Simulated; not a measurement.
As: biaxial strain +3.63 %, plane normal [001], relaxed out of plane

Start from As (space group R-3m, No. 166; a = 3.745 Å, c = 9.755 Å (hexagonal axes); layered; relaxed with 0.1 eV smearing). Axes: x lies along a and z along c of the hexagonal cell.

One thing is altered: biaxial strain +3.63 %, plane normal [001], relaxed out of plane (Cartesian); in-plane vectors clamped, the third vector and the atoms free.

All numbers come from PBEsol-D3(BJ) (plane waves to 420 eV, PAW, no SOC). Settings: 19×19×19 k-points, 0.1 eV Fermi–Dirac smearing.

Energy relative to the base (free energy F): +27 meV/atom
Pressure (mean of the normal stresses, compression positive): -3.9 GPa (base 0.0 GPa)
Band gap: zero (base zero)
Out-of-plane strain: -3.21 %
Ratio −ε⊥/ε∥: 0.88
Mean in-plane stress (compression positive): -5.8 GPa

Cost of the whole job for the changed cell (relaxation, final SCF and bands): very roughly 3 core-minutes.

No phonon test of stability was made.

The program is a code for electronic structure.
